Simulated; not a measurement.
Level of theory: PBE (plane waves to 420 eV, PAW).

Electrostatic potential energy of an electron, averaged over planes parallel to the surface, in eV from the highest filled level, for the (000-1) surface of wurtzite InN, N-terminated, 2x2 with 3 H on 4 top atoms (bottom of the slab: 3 H on 4 bottom sites):

(z (Å), V (eV)): (3.79, 6.28); (4.08, 6.28); (4.37, 6.28); (4.67, 6.28); (4.96, 6.28); (5.25, 6.28); (5.54, 6.28); (5.83, 6.28); (6.12, 6.27); (6.42, 6.26); (6.71, 6.23); (7.00, 6.16); (7.29, 6.00); (7.58, 5.63); (7.87, 4.56); (8.17, 3.72); (8.46, 4.03); (8.75, 3.06); (9.04, 0.32); (9.33, -3.43); (9.62, -6.47); (9.92, -8.09); (10.21, -9.50); (10.50, -9.66); (10.79, -6.47); (11.08, -1.35); (11.37, 2.38); (11.67, 2.43); (11.96, 0.22); (12.25, -3.91); (12.54, -7.30); (12.83, -8.91); (13.12, -10.44); (13.42, -10.26); (13.71, -6.14); (14.00, -0.70); (14.29, 2.49); (14.58, 2.23); (14.87, -0.25); (15.17, -4.43); (15.46, -7.63); (15.75, -9.07); (16.04, -10.51); (16.33, -10.03); (16.62, -5.73); (16.92, -0.42); (17.21, 2.51); (17.50, 2.07); (17.79, -0.58); (18.08, -4.78); (18.37, -7.85); (18.67, -9.19); (18.96, -10.56); (19.25, -9.88); (19.54, -5.46); (19.83, -0.27); (20.12, 2.45); (20.42, 1.87); (20.71, -0.94); (21.00, -5.16); (21.29, -8.19); (21.58, -9.81); (21.87, -11.38); (22.17, -10.09); (22.46, -4.98); (22.75, 0.24); (23.04, 1.94); (23.33, 2.28); (23.62, 3.43); (23.92, 3.83); (24.21, 3.99); (24.50, 4.05); (24.79, 4.08); (25.08, 4.09); (25.37, 4.10); (25.67, 4.10); (25.96, 4.10); (26.25, 4.10); (26.54, 4.10); (26.83, 4.10); (27.12, 4.10); (27.42, 4.10); (27.71, 4.10)

Model: 46-atom slab, 15.1 Å thick at the start with caps and adatoms, 4x4x1 mesh, Fermi-Dirac 0.025 eV, dipole correction, 8 atoms held, the rest relaxed; start symmetry kept, larger cells not searched; no spin, no spin-orbit, no U.

Task: The surface cell has an area of 44.42 Å². What dipole along the normal does the step between the two vacuum levels imply?

Result: the top vacuum level lies 2.17 eV below the bottom one; p = −ε₀ A ΔV (ε₀ = 0.005526 e/(V·Å)) gives 0.53 e·Å a cell.
